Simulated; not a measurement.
```xyz
111
Lattice="8.1942 -0.0001 0.0036 -1.7559 5.0685 -0.0786 0.9400 -1.5573 29.3083" Properties=species:S:1:pos:R:3 pbc="T T T"
C      3.5968     3.5292     1.1887
C      5.9649     1.4867     1.2337
C      0.7055     2.4831     1.1856
C      2.9842     0.4126     1.3035
C      6.5430     4.5287     1.1733
C      4.1874     1.8520     3.7531
C      6.5322    -0.1761     3.7816
C      1.2571     0.8445     3.7808
C      1.8498     3.8730     3.7331
C      7.1194     2.8680     3.7316
C      4.7746     0.2014     6.3101
C      5.3599     3.2425     6.2612
C      0.0905     4.2579     6.2448
C      2.4343     2.2282     6.2824
C      7.6960     1.2173     6.2977
C      3.6044     3.6189     8.7887
C      5.9405     1.5927     8.8267
C      0.6769     2.6083     8.7959
C      3.0168     0.5787     8.8324
C      8.2819    -0.4357     8.8481
C      4.1771     1.9674    11.3571
C      6.5281    -0.0612    11.3824
C      1.2522     0.9552    11.3377
C      1.8512     4.0007    11.3028
C      7.1217     2.9836    11.3223
C      4.7759     0.3338    13.9700
C      5.3690     3.3460    13.8850
C      0.0980     4.3990    13.8697
C      2.3754     2.3473    13.9161
C      7.6832     1.3398    13.9398
Si     4.7256     0.2292     0.4533
Si     5.3503     3.1587     0.4861
Si     0.1101     4.1608     0.5404
Si     2.5519     2.1023     0.3849
Si     7.7077     1.1410     0.5912
Si     3.5960     3.5378     3.0574
Si     5.9442     1.5032     3.1070
Si     0.6888     2.5173     3.0749
Si     3.0106     0.4830     3.1484
Si     6.5358     4.5493     3.0599
Si     4.1887     1.8825     5.6359
Si     6.5298    -0.1469     5.6661
Si     1.2584     0.8714     5.6581
Si     1.8488     3.9053     5.6101
Si     7.1164     2.8963     5.6180
Si     4.7739     0.2305     8.1940
Si     5.3582     3.2706     8.1446
Si     0.0893     4.2867     8.1258
Si     2.4337     2.2585     8.1610
Si     7.6962     1.2457     8.1799
Si     3.6048     3.6476    10.6720
Si     5.9401     1.6206    10.7133
Si     0.6761     2.6384    10.6745
Si     3.0153     0.6094    10.7130
Si     8.2799    -0.4094    10.7290
Si     4.1640     1.9993    13.2509
Si     6.5248    -0.0324    13.2710
Si     1.2409     0.9888    13.2101
Si     1.8418     4.0391    13.1813
Si     7.1218     3.0192    13.2060
Zr     2.3153     3.9824    16.7363
Zr     5.8171     2.0532    16.8930
Zr     0.9904     0.7555    16.7833
Zr    -0.3170     2.8754    19.3155
Zr     3.5317     1.4713    19.1486
Zr     6.8455    -0.5673    19.1566
O      2.2092     2.3324    15.3328
O      4.8523     0.3776    15.4003
O      6.7721     3.9737    17.6690
O      1.3888     2.5558    17.9129
O      5.1267     0.2853    18.0044
O      7.4257    -2.6232    19.1833
O      1.9641    -0.5895    15.3538
O      5.4772     3.3044    15.2688
O      7.6489     1.3392    15.3627
O      2.7129     0.1993    17.6499
O      3.9882     2.9049    17.4680
O      7.4961     1.1975    17.9088
Zr     4.2907    -1.0597    22.0002
Zr     5.6162     2.2538    21.5424
Zr     0.8491     0.9830    21.7712
Zr    -0.1766     3.6703    24.0964
Zr     3.4409     1.5491    24.2029
Zr     6.7950     0.5716    24.5962
O      1.0245     2.9981    20.8189
O      4.5797     0.6735    20.7367
O      8.3205    -1.1039    20.7444
O      1.6407     2.4992    23.2734
O      5.1243     0.4436    23.2548
O      8.2302    -0.2480    23.2783
O      2.0010     0.6512    20.1494
O      3.7516     3.3303    20.2889
O      7.3209     1.1689    20.5041
O      2.5752     0.0184    22.8835
O      4.1505     2.9447    22.8270
O      7.1506     2.1581    22.9797
Zr     4.2139    -0.9394    27.0449
Zr     5.7565     3.1022    26.8582
Zr     1.2724     0.9512    26.8171
O      2.4100     2.3564    25.8559
O      5.1424     1.8558    25.3895
O      8.4772    -0.5386    25.6940
O      1.2132     2.6514    28.1805
O      4.9724     0.0392    28.7620
O      8.4571    -0.3795    28.2494
O      2.8418    -0.1870    25.5473
O      4.1818     4.4296    25.9280
O      7.8429     2.0649    25.6127
O      2.8024     0.3939    28.1197
O      4.1066     3.0291    28.1368
O      6.5950     1.8748    28.2037
```

The first 60 atoms are the substrate (SiC-3C), the rest the film (ZrO2-t).

Calculation: PBE (plane waves to 420 eV, PAW). Spin–orbit coupling is left out; PBE gaps are too small against experiment. Its k-point mesh 3×5×1, Fermi–Dirac width 0.05 eV.

### Question
Describe the bonding at the interfaces.

### Answer
A periodic stack without vacuum, tetragonal ZrO2 (0 0 1) on 3C silicon carbide (1 1 1) (film strained to the substrate, started from cuts of the bulks and a machine-learned relaxation; metallic at this level, with no gap by band count; slabs C30Si30 and Zr15O36, the film richer in O than ZrO2): substrate slab C30Si30, film Zr15O36, surface cells [[-2, 3], [-1, -1]] and [[2, 1], [-1, 1]], film strained by +0.8 and +4.8 %, outermost planes Si/C and O/O as cut, which need not be the usual terminations and can put a slab off its formula.
| Quantity | Value |
|---|---|
| interface area | 41.5 Å² |
| period | 29.28 Å |
| heights between the nearest atoms of the two slabs at the two interfaces | 1.34 and 0.94 Å |
| O–Si contacts across the interfaces within 1.22 times the sum of covalent radii | 7, mean 1.72 Å |
| Si–Zr contacts across the interfaces within 1.22 times the sum of covalent radii | 6, mean 3.32 Å |
| C–O contacts across the interfaces within 1.22 times the sum of covalent radii | 5, mean 1.42 Å |
| two interfaces | unlike: O on the C face at one, O on the Si face at the other |
| spin-polarised check at this geometry | falls back to no moment |
| slope of the mean potential energy in the substrate | -10.3 MV/cm × e |
